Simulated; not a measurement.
A 32-atom cell of Zn(S,Se) started in the zinc blende structure, site fractions S 0.750, Se 0.250, short-range order -0.06 in the first shell of the mixed sites (0 is random, a negative value favours unlike neighbours), space group Cm at the end. The mixed sublattice has 16 sites.

The mixing enthalpy is taken against the end members in the zinc blende type, relaxed in the same cell and mesh.

Calculation: PBE (plane waves to 420 eV, PAW). Spin–orbit coupling is left out; PBE gaps are too small against experiment. Its k-point mesh 3×3×3, Fermi–Dirac width 0.01 eV.

```tsv
cell	energy at zero smearing (eV)	PBE gap (eV)
ZnS	-67563.749	2.009
ZnSe	-140632.587	1.151
Zn4S3Se	-85830.760	1.726
```

Problem. Work out the mixing enthalpy per mixed site and the interaction parameter Ω of a regular solution, and the gap bowing b.

Solution. With x = 4/16 of the second end member, ΔH = [-85830.760 − 12/16 × (-67563.749) − 4/16 × (-140632.587)] / 16 = 12 meV against the separate end members. Ω = ΔH / x(1 − x) = 66 meV, which puts the top of the miscibility gap of this model at Ω / 2k = 380 K. b = [0.750 × 2.009 + 0.250 × 1.151 − 1.726] / x(1 − x) = 0.4 eV, from this one cell.
